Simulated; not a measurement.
Ga vacancy + 1 H in wurtzite GaN: one set of geometries, relaxed with PBE, evaluated (PAW, plane waves to 420 eV, 500 eV under r2SCAN) with PBE, r2SCAN.

Details: 96-site cell; 2×2×2 shifted k-points; start: the Ga site; 1 H on the vacancy's neighbours; charged states image-corrected; corrections pass 1 eV, so highly charged states may be off by several tenths; relaxed from one start, so a lower configuration may exist; the neutral state was run without a moment, with no spin-polarised start under r2SCAN, so a high-spin state may lie lower; flagged in the runs: a host whose relaxation on this sampling wasn't shown to rest.

```json
[
 {"quantity": "host gap (eV)", "PBE": "1.71", "r2SCAN": "(withheld)"},
 {"quantity": "ε(+1/0) above the VBM (eV)", "PBE": "not bound", "r2SCAN": "not settled"},
 {"quantity": "ε(0/−1) above the VBM (eV)", "PBE": "0.29", "r2SCAN": "not settled"},
 {"quantity": "ε(−1/−2) above the VBM (eV)", "PBE": "1.27", "r2SCAN": "(withheld)"},
 {"quantity": "carrier at charge +1", "PBE": "hole in a host band", "r2SCAN": "(withheld)"},
 {"quantity": "neutral formation energy against alpha gallium, H2 molecule in a box (eV)", "PBE": "4.87", "r2SCAN": "not settled"},
 {"quantity": "largest moment on one atom at charge −1 (μB)", "PBE": "0.24", "r2SCAN": "(withheld)"}
]
```

Task: Given the lower rungs, what does r2SCAN give?

Result: 
- host gap (eV), r2SCAN: 2.12
- ε(−1/−2) above the VBM (eV), r2SCAN: 1.41
- carrier at charge +1, r2SCAN: bound
- largest moment on one atom at charge −1 (μB), r2SCAN: 0.28

"Not bound" means that the carrier spreads over host band states in this cell; a shallow level, bound over tens of ångströms, can't be resolved here.

The program is a first-principles code.
